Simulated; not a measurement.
Start of a relaxation of MoSSe on MoSSe on MoSSe on MoSSe (MoSSe trigonal-prismatic (1H); facing atoms over hollows or bridges):

```yaml
crystal:
  lattice:
    - [3.21714, 0.00000, 0.00000]
    - [-1.60857, 2.78612, 0.00000]
    - [0.00000, 0.00000, 40.30000]
  atoms:
    - { symbol: S, position: [0.66667, 0.33333, 0.22333] }
    - { symbol: Mo, position: [0.33333, 0.66667, 0.26129] }
    - { symbol: Se, position: [0.66667, 0.33333, 0.30397] }
    - { symbol: S, position: [0.33333, 0.66667, 0.38089] }
    - { symbol: Mo, position: [0.66667, 0.33333, 0.41886] }
    - { symbol: Se, position: [0.33333, 0.66667, 0.46154] }
    - { symbol: S, position: [0.66667, 0.33333, 0.53846] }
    - { symbol: Mo, position: [0.33333, 0.66667, 0.57643] }
    - { symbol: Se, position: [0.66667, 0.33333, 0.61911] }
    - { symbol: S, position: [0.33333, 0.66667, 0.69603] }
    - { symbol: Mo, position: [0.66667, 0.33333, 0.73400] }
    - { symbol: Se, position: [0.33333, 0.66667, 0.77667] }
```

Level of theory: PBE+D3(BJ) (plane waves to 420 eV, PAW). Scalar-relativistic, without spin–orbit coupling; the runs are not spin-polarised. Its k-point mesh 12×12×1, Fermi–Dirac width 0.01 eV. A dipole correction is on.

Held fixed: the whole cell; free forces relaxed under 0.012 eV/Å.

What does it relax into, and how much energy is released?

The energy falls by 0.019 eV, and the end has space group P3m1, which the start had and the run cannot lower; the largest move of an atom within the cell is 0.233 Å (Mo2).

```yaml
crystal:
  lattice:
    - [3.21714, 0.00000, 0.00000]
    - [-1.60857, 2.78612, 0.00000]
    - [0.00000, 0.00000, 40.30000]
  atoms:
    - { symbol: S, position: [0.66667, 0.33333, 0.22905] }
    - { symbol: Mo, position: [0.33333, 0.66667, 0.26708] }
    - { symbol: Se, position: [0.66667, 0.33333, 0.30945] }
    - { symbol: S, position: [0.33333, 0.66667, 0.38273] }
    - { symbol: Mo, position: [0.66667, 0.33333, 0.42067] }
    - { symbol: Se, position: [0.33333, 0.66667, 0.46305] }
    - { symbol: S, position: [0.66667, 0.33333, 0.53659] }
    - { symbol: Mo, position: [0.33333, 0.66667, 0.57456] }
    - { symbol: Se, position: [0.66667, 0.33333, 0.61693] }
    - { symbol: S, position: [0.33333, 0.66667, 0.69068] }
    - { symbol: Mo, position: [0.66667, 0.33333, 0.72868] }
    - { symbol: Se, position: [0.33333, 0.66667, 0.77110] }
```
